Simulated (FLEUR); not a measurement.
**A self-consistent single point of TiTe2 (P1, 3 atoms in the cell) with FLEUR**

Level of theory: PBE, all-electron FLAPW (FLEUR), scalar-relativistic valence.

The input file:

Input of the input generator:

```
scf TiTe2
&input film=f /
3.8242099946 0.0000000013 0.0000000000
-1.9121049984 3.3118630041 0.0000000000
0.0000000000 0.0000000000 6.7182500000
1.8897261246
1.0 1.0 1.0

3
22 -0.0040930000 0.0008600000 -0.0001710000
52 0.6687830000 0.3307950000 0.7499830000
52 0.3353100000 0.6683450000 0.2501880000

&comp jspins=1 /
&kpt div1=6 div2=6 div3=3 gamma=t /
&end /
```

```xml
<?xml version="1.0" encoding="UTF-8" standalone="no"?>
<fleurInput fleurInputVersion="0.39">
   <comment>
      scf TiTe2                                                                                           
   </comment>
   <calculationSetup>
      <cutoffs Kmax="4.3" Gmax="15.0" GmaxXC="15.0" numbands="0"/>
      <scfLoop itmax="80" minDistance="0.00001" maxIterBroyd="15" imix="Anderson" alpha="0.05" precondParam="0.0" spinf="2.0"/>
      <coreElectrons ctail="T" frcor="F" kcrel="0" coretail_lmax="0"/>
      <xcFunctional name="pbe" relativisticCorrections="F"/>
      <magnetism jspins="1"/>
      <soc l_soc="F" theta="0.0" phi="0.0" spav="F"/>
      <expertModes spex="0" secvar="F"/>
      <geometryOptimization l_f="T" forcealpha="1.0" forcemix="BFGS" epsdisp="0.00001" epsforce="0.00001"/>
      <ldaU l_linMix="F" mixParam="0.05" spinf="1.0"/>
   </calculationSetup>
   <cell>
      <bzIntegration valenceElectrons="44.0" mode="gauss" fermiSmearingEnergy="0.00499791">
         <kPointListSelection listName="default-1"/>
         <!-- k-points included here -->
         <xi:include xmlns:xi="http://www.w3.org/2001/XInclude" href="kpts.xml"> </xi:include>
      </bzIntegration>
      <!-- symmetry operations included here -->
      <xi:include xmlns:xi="http://www.w3.org/2001/XInclude" href="sym.xml"> </xi:include>
      <bulkLattice scale="1.0">
         <bravaisMatrix>
            <row-1>    7.2267095327520439     0.0000000024566440     0.0000000000000000</row-1>
            <row-2>   -3.6133547684547209     6.2585140399440071     0.0000000000000000</row-2>
            <row-3>    0.0000000000000000     0.0000000000000000    12.6956525365939505</row-3>
         </bravaisMatrix>
      </bulkLattice>
   </cell>
   <atomSpecies>
      <species name="Titanium (Ti)" element="Ti" atomicNumber="22">
         <mtSphere radius="2.37" gridPoints="837" logIncrement="0.014"/>
         <atomicCutoffs lmax="10" lnonsphr="8"/>
         <electronConfig flipSpins="F">
            <coreConfig>(1s1/2) (2s1/2) (2p1/2) (2p3/2)</coreConfig>
            <valenceConfig>(3s1/2) (3p1/2) (3p3/2) (4s1/2) (3d3/2) (3d5/2)</valenceConfig>
            <stateOccupation state="(3d3/2)" spinUp="0.4" spinDown="0.4"/>
            <stateOccupation state="(3d5/2)" spinUp="0.6" spinDown="0.6"/>
         </electronConfig>
         <energyParameters s="4" p="4" d="3" f="4"/>
         <lo type="SCLO" l="0" n="3" eDeriv="0"/>
         <lo type="SCLO" l="1" n="3" eDeriv="0"/>
      </species>
      <species name="Tellurium (Te)" element="Te" atomicNumber="52">
         <mtSphere radius="2.37" gridPoints="837" logIncrement="0.015"/>
         <atomicCutoffs lmax="10" lnonsphr="8"/>
         <electronConfig flipSpins="F">
            <coreConfig>(1s1/2) (2s1/2) (2p1/2) (2p3/2) (3s1/2) (3p1/2) (3p3/2) (4s1/2) (3d3/2) (3d5/2) (4p1/2) (4p3/2)</coreConfig>
            <valenceConfig>(5s1/2) (4d3/2) (4d5/2) (5p1/2) (5p3/2)</valenceConfig>
            <stateOccupation state="(5p1/2)" spinUp="0.6666666666667" spinDown="0.6666666666667"/>
            <stateOccupation state="(5p3/2)" spinUp="1.3333333333333" spinDown="1.3333333333333"/>
         </electronConfig>
         <energyParameters s="5" p="5" d="5" f="4"/>
         <lo type="SCLO" l="2" n="4" eDeriv="0"/>
      </species>
   </atomSpecies>
   <atomGroups>
      <atomGroup species="Titanium (Ti)">
         <relPos label="                   1">-.0040930000 .0008600000 -.0001710000</relPos>
         <force calculate="T" relaxXYZ="TTT"/>
      </atomGroup>
      <atomGroup species="Tellurium (Te)">
         <relPos label="                   2">-.3312170000 .3307950000 -.2500170000</relPos>
         <force calculate="T" relaxXYZ="TTT"/>
      </atomGroup>
      <atomGroup species="Tellurium (Te)">
         <relPos label="                   3">.3353100000 -.3316550000 .2501880000</relPos>
         <force calculate="T" relaxXYZ="TTT"/>
      </atomGroup>
   </atomGroups>
   <output dos="F" band="F" slice="F">
      <checks vchk="F" cdinf="F"/>
      <bandDOS minEnergy="-.5*Htr" maxEnergy="0.5*Htr" sigma="0.015" storeEVData="T"/>
      <vacuumDOS vacdos="F" integ="F" star="F" nstars="0" locx1="0.0" locy1="0.0" locx2="0.0" locy2="0.0" nstm="0" tworkf="0.0"/>
      <unfoldingBand unfoldBand="F" supercellX="1" supercellY="1" supercellZ="1"/>
      <plotting iplot="0" polar="F">
         <plot TwoD="T" vec1="  1.0  0.0  0.0" vec2="  0.0  1.0  0.0" vec3="  0.0  0.0  1.0" zero="  0.0  0.0  0.0" file="plot"/>
      </plotting>
      <chargeDensitySlicing numkpt="0" minEigenval="0.0" maxEigenval="0.0" nnne="0" pallst="F"/>
      <specialOutput eonly="F"/>
      <magneticCircularDichroism mcd="F" energyLo="-10.0" energyUp="0.0"/>
   </output>
  <!-- We include the file relax.xml here to enable relaxations (see documentation) -->
  <xi:include xmlns:xi="http://www.w3.org/2001/XInclude" href="relax.xml"> <xi:fallback/> </xi:include>
</fleurInput>
```

Output (repeated stretches shortened):

```
      Welcome to FLEUR        (www.flapw.de)
      MaX-Release 8.1          (www.max-centre.eu)

 ========== k-point set info ==========
 Selected k-point list: default-1
 k-point list type: mesh
 6 x 6 x 3
 Number of k points: 56

 ------------Calculation Setup---------------------------
           1           2           4           7           8          14          28          56
 Number of basis functions:          825
 Iteration:     1   Distance:       5.54235976 me/bohr^3
 Iteration:     2   Distance:       5.11559897 me/bohr^3
 Iteration:     3   Distance:       4.47668557 me/bohr^3
 Iteration:     4   Distance:       2.51606370 me/bohr^3
 Iteration:     5   Distance:       2.64381117 me/bohr^3
 Iteration:     6   Distance:       0.44176782 me/bohr^3
   [... 10 lines left out ...]
 Iteration:    17   Distance:       0.00021112 me/bohr^3
 Iteration:    18   Distance:       0.00007234 me/bohr^3
 Iteration:    19   Distance:       0.00002529 me/bohr^3
 Iteration:    20   Distance:       0.00001137 me/bohr^3
 Iteration:    21   Distance:       0.00000543 me/bohr^3
 Reset of history
 Run finished successfully
 Stop message:
   Structural relaxation: new displacements generated

[file out, last iteration]
             iter=     22
          p o t e n t i a l   g e n e r a t o r
[...]
          integral of pseudo charge density inside the slab=        0.000000   0.000000
     coulomb potential in the interstitial region:
          density-coulomb potential integrals
          total density-coulomb potenti   -23474.1094052049
          density-effective potential integrals for spin  1
          total density-effective poten   -2.3988729215E+04
          charge density-energy density integrals
          total charge density-energy d   -3.9455890121E+02
 Updated energy parameters for spin:           1
  Atom    1 4s branch from -1.83 to  2.20 htr. ; e_l =  0.1331
  Atom    1 4p branch from -0.92 to  2.70 htr. ; e_l =  0.2443
  Atom    1 3d branch from -9.99 to  0.49 htr. ; e_l =  0.2441
  Atom    1 4f branch from -9.99 to  3.05 htr. ; e_l =  0.5286
  Atom    1 3s branch from-19.29 to -1.83 htr. ; e_l(l -1.8591
  Atom    1 3p branch from-15.89 to -0.92 htr. ; e_l(l -0.9866
  Atom    2 5s branch from -5.59 to  0.68 htr. ; e_l = -0.1929
  Atom    2 5p branch from -3.75 to  1.43 htr. ; e_l =  0.0656
  Atom    2 5d branch from -1.05 to  2.73 htr. ; e_l =  0.2800
  Atom    2 4f branch from -9.99 to  1.71 htr. ; e_l =  0.4339
  Atom    2 4d branch from-20.11 to -1.05 htr. ; e_l(l -1.0809
  Atom    3 5s branch from -5.59 to  0.68 htr. ; e_l = -0.1927
  Atom    3 5p branch from -3.75 to  1.43 htr. ; e_l =  0.0658
  Atom    3 5d branch from -1.05 to  2.73 htr. ; e_l =  0.2803
  Atom    3 4f branch from -9.99 to  1.71 htr. ; e_l =  0.4341
  Atom    3 4d branch from-20.11 to -1.05 htr. ; e_l(l -1.0808
[...]
 fermi energy and band-weighting factors:
at   0.00000   0.00000   0.00000   k-weight:    0.009259
   34 eigenvalues :
   -1.859123   -1.084303   -1.084262   -1.084031   -1.084011   -1.083433   -1.083372   -1.083324
   -1.083288   -1.083054   -1.082962   -0.986142   -0.986106   -0.985311   -0.192808   -0.144890
    0.075186    0.190318    0.190614    0.264718    0.267578    0.267733    0.269947    0.288812
   [... lines left out ...]
          first approx. to ef    (T=0)  :   0.256673 htr   (energy of the highest occ. eigenvalue)
          total moment                 =     0.00000
 Direct bandgap for spin            1 :    1.3803794784358864E-002  Htr
   [... lines left out ...]
          zc=   126.000000     qfix=    1.000000
     t o t a l  e n e r g y
          sum of eigenvalues =             -8750.4979925793
          density-coulomb potential int   -23474.1094052049
          density-effective potential i   -23988.7292147460
          charge density-ex.-corr.energ     -394.5589012112
          el.-nucl. inter. diff. m.t.       1009.9092427088
          Madelung term for atom type:       -10.0998486758
          el.-nucl. inter. diff. m.t.       8233.6730021235
          Madelung term for atom type:       -33.4876046937
          el.-nucl. inter. diff. m.t.       8233.6565245983
          Madelung term for atom type:       -33.5053314862
 ---->    total energy=                   -14447.7139359333 htr
 ---->    (input%tkb*entropy) TS=              0.0000000000 htr
 ---->    free energy=                    -14447.7139359333 htr
      extrapolation for T->0
 ---->    total electron energy=          -14447.7139359333 htr
 ***** TOTAL FORCES ON ATOMS *****
 TOTAL FORCE FOR ATOM TYPE=  1  X= -0.033   Y=  0.005   Z= -0.002
                       FX_TOT= 0.002647 FY_TOT=-0.000450 FZ_TOT= 0.000403
 TOTAL FORCE FOR ATOM TYPE=  2  X= -3.589   Y=  2.070   Z= -3.174
                       FX_TOT=-0.001724 FY_TOT= 0.000866 FZ_TOT=-0.003259
 TOTAL FORCE FOR ATOM TYPE=  3  X=  3.622   Y= -2.076   Z=  3.176
                       FX_TOT=-0.000926 FY_TOT=-0.000416 FZ_TOT= 0.002856
```

The run converged in 21 iterations. FLEUR gives forces in its relaxation mode, with a further iteration, so its stop message speaks of a relaxation.

The starting cell comes from a database of computed structures (which also holds hypothetical and non-ambient phases and stackings), without a prior relaxation at this level. Its atoms were displaced at random from the sites of space group no. 164. Spin-orbit coupling is off. Spin polarisation is off, so a magnetic state, if there is one, cannot be reached. Values depend on the basis (sphere radii, cutoffs, local orbitals), which need not be converged. The log's line on a gap gives a spacing of levels on this mesh, which the program prints for metals too.

Cost on one core of a shared machine: roughly 20 min.
